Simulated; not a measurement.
BP under load (space group I-4m2), PBEsol with spin-orbit coupling, rigid bands. Condition of this run: biaxial stress xx = yy = -1 GPa (compression positive) (the target of the relaxation). Band gap 1.06 eV, N_c = 1.76e19 cm⁻³ and N_v = 1.47e19 cm⁻³ at 300 K, conductivity masses along x (a = (0.00, 2.27, 2.26) Å; b = (2.27, 0.00, 2.26) Å; c = (2.27, 2.27, 0.00) Å) of 0.263 mₑ (electrons) and 0.425 mₑ (holes). Take k_BT = 0.02585 eV.

Q: What thermal injection velocity √(2k_BT/πm) limits a ballistic channel along the direction named?

A: 1.05e7 cm/s for electrons and 8.25e6 cm/s for holes, a ratio of √(m_h/m_e) = 1.27, for dilute carriers.

Q: What built-in voltage has an abrupt junction with N_A = 1e16 and N_D = 1e17 cm⁻³, all dopants ionised?

A: V_bi = E_g/e − (k_BT/e) ln(N_c N_v/(N_A N_D)) = 1.06 − 0.02585 × 12.46 = 0.74 V, for the computed gap.

Q: Find the intrinsic carrier density and the intrinsic Fermi level.

A: n_i = √(N_c N_v) exp(−E_g/2k_BT) = 1.61e19 × exp(−20.50) = 2.0e10 cm⁻³. The level lies (k_BT/2) ln(N_v/N_c) = -2 meV from mid-gap (positive towards the conduction band). Each 0.1 eV added to the gap lowers n_i by a factor of 6.9.

Rigid bands with the computed gap; masses take one relaxation time for all states.
